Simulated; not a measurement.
**Response to strain in ScIr2**

Consider ScIr2 in the cubic Laves (MgCu2 type) structure (space group Fd-3m, No. 227; a = 7.324 Å). Axes: x, y, z lie along the cube axes.

Strains are applied to the cell and any free atomic positions relax; under biaxial strain the out-of-plane vector relaxes too.

Level of theory: Kohn–Sham DFT with the PBEsol functional, run with PAW and 420 eV plane waves, no spin-orbit coupling.

Candidates:
(a) biaxial strain −0.66 %, plane normal [001], relaxed out of plane
(b) strain tensor (xx, yy, zz, yz, xz, xy) = (−0.99, +0.68, +1.80, +0.54, −1.31, −0.44) %
(c) biaxial strain +3.58 %, plane normal [001], relaxed out of plane

Notes on the quantities. energy relative to the base: free energy F.

Q: Order them by energy relative to the base, highest first.

A: (c) biaxial strain +3.58 %, plane normal [001], relaxed out of plane (+39 meV/atom), (b) strain tensor (xx, yy, zz, yz, xz, xy) = (−0.99, +0.68, +1.80, +0.54, −1.31, −0.44) % (+11 meV/atom), (a) biaxial strain −0.66 %, plane normal [001], relaxed out of plane (+1.5 meV/atom)

Without a gap, meshes like the base's 11×11×11 leave anisotropic stresses uncertain by several tenths of a GPa, and small strain energies with them. Whether these cells are dynamically stable was not tested. All final runs are without spin polarisation.
